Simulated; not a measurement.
# (Hf,Sn)O2: HfSnO4

A 24-atom cell of (Hf,Sn)O2 started in the monoclinic (baddeleyite) structure, site fractions Hf 0.500, Sn 0.500, short-range order 0.00 among the nearest mixed sites of the first mixed sublattice (0 is random, a negative value favours unlike neighbours), space group P1 at the end, its cell sheared by up to 10° against the end member's.

Methods: PBE (plane waves to 420 eV, PAW); PBE with spin-orbit coupling (plane waves to 420 eV, PAW). Geometries and values that name no level are of the first. Values not marked SOC have no spin–orbit coupling. Its k-point mesh 2×4×4, Fermi–Dirac width 0.01 eV.

```
Item                                                                                                                                                                                                                                 Value
--------------------------------------------------------  --------------------------------------------------------------------------------------------------------------------------------------------------------------------------------
volume per atom                                                                                                                                                                                                                   12.45 Å³
O–Sn bonds (within 1.22 times the sum of covalent radii)                                                                                                                                      2.099 Å on average, from 2.056 to 2.152 (24)
Hf–O bonds (within 1.22 times the sum of covalent radii)                                                                                                                                      2.110 Å on average, from 2.036 to 2.208 (24)
check of the structure type                               not passed: over a tenth of the atoms count other neighbours than the ideal type within 1.2 times their shortest bond (scaled by covalent radii), so no mixing enthalpy is given
PBE gap over the mesh and listed points off it                                                                                                                                                                                     2.58 eV
PBE+SOC gap over the mesh and listed points off it                                                                                                                                                                                 2.58 eV
```

```xyz
24
Lattice="10.5088 -0.0006 -0.8906 0.0001 4.8860 -0.0018 0.4855 -0.0029 5.7773" Properties=species:S:1:pos:R:3 pbc="T T T"
Sn     1.6286     2.4438     3.7557
Hf     6.8884     2.4275     3.3637
Hf     4.1201     2.4140     1.5152
Sn     9.3471     2.4724     1.1365
Hf     4.3168     4.8544     4.4069
Sn     9.6095     4.9133     4.0225
Hf     1.4117    -0.0127     0.9195
Sn     6.6625     0.0026     0.4206
O      0.8705     1.0977     5.1127
O      6.0762     1.1043     4.6959
O      4.9097     3.7700     0.2183
O     10.1432     3.7926    -0.2421
O      5.1376     3.5050     3.1041
O     10.4038     3.6017     2.6311
O      0.6072     1.3805     2.2055
O      5.8491     1.2906     1.8114
O      2.6624     3.7313     4.9912
O      7.8958     3.8213     4.4967
O      3.0938     1.0639     0.3681
O      8.3320     1.1606    -0.1023
O      3.3227     1.3253     3.2623
O      8.5951     1.3477     2.7984
O      2.4340     3.5494     2.0954
O      7.6360     3.5421     1.6298
```
